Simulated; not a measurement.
Consider the formation energy of the neutral P_i + V_P in InP (zinc blende, F-43m). Reaction: 32 InP (zinc blende) → cell A.

Cell A: a supercell of 64 sites of InP (zinc blende, F-43m) with one empty P site amid 4 In; P off the lattice sites (4 In at 2.65–2.70 Å and 6 P at 3.01–3.10 Å); the closest two of these centres are 5.2 Å apart; spin state with PBE: net moment 2.5 μB a cell, k-point mesh 2×2×2.
```yaml
crystal:
  lattice:
    - [11.91964, 0.00000, 0.00000]
    - [0.00000, 11.91964, 0.00000]
    - [0.00000, 0.00000, 11.91964]
  atoms:
    - { symbol: In, position: [0.00977, 0.00977, 0.00977] }
    - { symbol: P, position: [0.37868, 0.37868, 0.37868] }
    - { symbol: In, position: [0.01033, 0.23543, 0.23543] }
    - { symbol: P, position: [0.11905, 0.37048, 0.37048] }
    - { symbol: In, position: [0.23543, 0.01033, 0.23543] }
    - { symbol: P, position: [0.37048, 0.11905, 0.37048] }
    - { symbol: In, position: [0.23543, 0.23543, 0.01033] }
    - { symbol: P, position: [0.37048, 0.37048, 0.11905] }
    - { symbol: In, position: [0.99871, 0.99871, 0.49846] }
    - { symbol: P, position: [0.12162, 0.12162, 0.62815] }
    - { symbol: In, position: [0.99914, 0.25047, 0.75195] }
    - { symbol: P, position: [0.12470, 0.37127, 0.87868] }
    - { symbol: In, position: [0.25047, 0.99914, 0.75195] }
    - { symbol: P, position: [0.37127, 0.12470, 0.87868] }
    - { symbol: In, position: [0.24471, 0.24471, 0.50323] }
    - { symbol: P, position: [0.37462, 0.37462, 0.63102] }
    - { symbol: In, position: [0.99871, 0.49846, 0.99871] }
    - { symbol: P, position: [0.12162, 0.62815, 0.12162] }
    - { symbol: In, position: [0.99914, 0.75195, 0.25047] }
    - { symbol: P, position: [0.12470, 0.87868, 0.37127] }
    - { symbol: In, position: [0.24471, 0.50323, 0.24471] }
    - { symbol: P, position: [0.37462, 0.63102, 0.37462] }
    - { symbol: In, position: [0.25047, 0.75195, 0.99914] }
    - { symbol: P, position: [0.37127, 0.87868, 0.12470] }
    - { symbol: In, position: [0.99893, 0.49922, 0.49922] }
    - { symbol: P, position: [0.12515, 0.62493, 0.62493] }
    - { symbol: In, position: [0.00038, 0.75075, 0.75075] }
    - { symbol: P, position: [0.12405, 0.87780, 0.87780] }
    - { symbol: In, position: [0.24899, 0.49957, 0.75379] }
    - { symbol: P, position: [0.37478, 0.62605, 0.87574] }
    - { symbol: In, position: [0.24899, 0.75379, 0.49957] }
    - { symbol: P, position: [0.37478, 0.87574, 0.62605] }
    - { symbol: In, position: [0.49846, 0.99871, 0.99871] }
    - { symbol: P, position: [0.62815, 0.12162, 0.12162] }
    - { symbol: In, position: [0.50323, 0.24471, 0.24471] }
    - { symbol: P, position: [0.63102, 0.37462, 0.37462] }
    - { symbol: In, position: [0.75195, 0.99914, 0.25047] }
    - { symbol: P, position: [0.87868, 0.12470, 0.37127] }
    - { symbol: In, position: [0.75195, 0.25047, 0.99914] }
    - { symbol: P, position: [0.87868, 0.37127, 0.12470] }
    - { symbol: In, position: [0.49922, 0.99893, 0.49922] }
    - { symbol: P, position: [0.62493, 0.12515, 0.62493] }
    - { symbol: In, position: [0.49957, 0.24899, 0.75379] }
    - { symbol: P, position: [0.62605, 0.37478, 0.87574] }
    - { symbol: In, position: [0.75075, 0.00038, 0.75075] }
    - { symbol: P, position: [0.87780, 0.12405, 0.87780] }
    - { symbol: In, position: [0.75379, 0.24899, 0.49957] }
    - { symbol: P, position: [0.87574, 0.37478, 0.62605] }
    - { symbol: In, position: [0.49922, 0.49922, 0.99893] }
    - { symbol: P, position: [0.62493, 0.62493, 0.12515] }
    - { symbol: In, position: [0.49957, 0.75379, 0.24899] }
    - { symbol: P, position: [0.62605, 0.87574, 0.37478] }
    - { symbol: In, position: [0.75379, 0.49957, 0.24899] }
    - { symbol: P, position: [0.87574, 0.62605, 0.37478] }
    - { symbol: In, position: [0.75075, 0.75075, 0.00038] }
    - { symbol: P, position: [0.87780, 0.87780, 0.12405] }
    - { symbol: In, position: [0.50687, 0.50687, 0.50687] }
    - { symbol: P, position: [0.62971, 0.62971, 0.62971] }
    - { symbol: In, position: [0.49902, 0.75191, 0.75191] }
    - { symbol: P, position: [0.62578, 0.87539, 0.87539] }
    - { symbol: In, position: [0.75191, 0.49902, 0.75191] }
    - { symbol: P, position: [0.87539, 0.62578, 0.87539] }
    - { symbol: In, position: [0.75191, 0.75191, 0.49902] }
    - { symbol: P, position: [0.87539, 0.87539, 0.62578] }
```

Reference: InP (zinc blende, F-43m), 64 atoms in the cell, the relaxed perfect crystal repeated, atoms not moved again, k-point mesh 2×2×2 on the run's own vectors.

All numbers come from an electronic-structure code, plane waves with PAW, the program's default PAW set, cutoff 420 eV. The structures are at rest with PBE, within the held lattices; other levels are single points on them. The fractional moment of cell A shows partly filled levels, where a hybrid on a coarse mesh is less sure. Neutral cells; Fermi-Dirac smearing of at most 0.05 eV in the solids, energies taken to zero width. The lattices are those relaxed with PBE, so at other levels the solids can be strained, which adds to the spread. Larger cells are relaxed from a start prepared with the learned potential CHGNet till forces fall under 0.03 eV/Å, which some starts already meet. A dispersion term (D3(BJ), or D4 for r2SCAN) was computed beside these levels and is taken off wherever the name lacks it. Static lattices, no vibrational contributions. Cell A was relaxed only within the threefold symmetry of its start (R3m), which holds the extra P near the tetrahedral site; no structure search was made, and a distorted or split interstitial may lie lower. The runs are scalar-relativistic, without spin-orbit coupling. No search over spin orders was made beyond those shown. No correction for cell size. Mesh and cell size may move defect energies by 0.1 eV or more.

Task: Predict the value from PBE.

Result: 6.91 eV, for 32 InP (zinc blende) → cell A.

Task: What do the other levels give, and how wide is the spread?

Result: 
```tsv
Functional	value (eV)	less PBE
HSE06	8.15	1.24
```

The levels shown span 1.24 eV, from PBE (6.91) to HSE06 (8.15).
